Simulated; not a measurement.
# Layer couplings of GaN

Some of 25 computed stackings. The model is E = E0 − Σ J_n ⟨s_i s_(i+n)⟩ a layer, n up to 3.

Values marked by level come from PBE (plane waves to 420 eV, PAW); HSE06 (plane waves to 420 eV, PAW). Geometries and values that name no level are of the first. Spin–orbit coupling is left out; PBE gaps are too small against experiment. HSE06 ran on meshes of its own (6×6×6, 6×6×3); its edges and gaps are taken over the mesh and over extra points off it, mostly where PBE has its edges.

```tsv
Hägg sequence	E − E(3C) (meV a layer)
+	0.0
---+--+	-6.3
-+	-10.7
----++++	-2.9
---+-+-+	-8.1
---+-++-++	-6.6
---+++	-3.9
------+	-3.1
----+-++	-5.5
```

Fit the couplings to all stackings.

J1 = -5.3, J2 = -0.2, J3 = 0.0 meV, rms error 0.0 meV a layer.
